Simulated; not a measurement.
KMgH$_{3}$ (Pm-3m): electron mass 0.359 mₑ, hole mass 0.681 mₑ, dielectric constants ε∞ = 3.80 and ε₀ = 8.95, effective LO phonon energy 117 meV (band masses from PBEsol, rigid bands in cell and atoms relaxed with PBEsol; dielectric constants and zone-centre modes from LDA on its own relaxed cell).

**Question.** Estimate a shallow donor's binding energy, its radius and the Mott density in the hydrogenic model.

**Answer.** E_d = 13.606 eV × m/ε₀² = 61.0 meV and a = 0.0529 nm × ε₀/m = 1.32 nm; n^(1/3) a = 0.26 gives 7.7e18 cm⁻³. The orbit spans several unit cells, so the hydrogenic model is a fair first estimate, though central-cell and polaron corrections can still shift the level.

**Question.** Bracket the exciton binding energy.

**Answer.** The reduced mass is 0.235 mₑ, which gives 39.9 meV with ε₀ and 221 meV with ε∞. The phonon energy lies between the two, so neither limit holds, and the model's value lies between them.

Isotropic masses (harmonic means over directions) and a parabolic band; the masses carry the functional's gap error.

Formula and space group known from diffraction (Crystallography Open Database), not checked to be the room-temperature form: KMgH3 (Pm-3m).
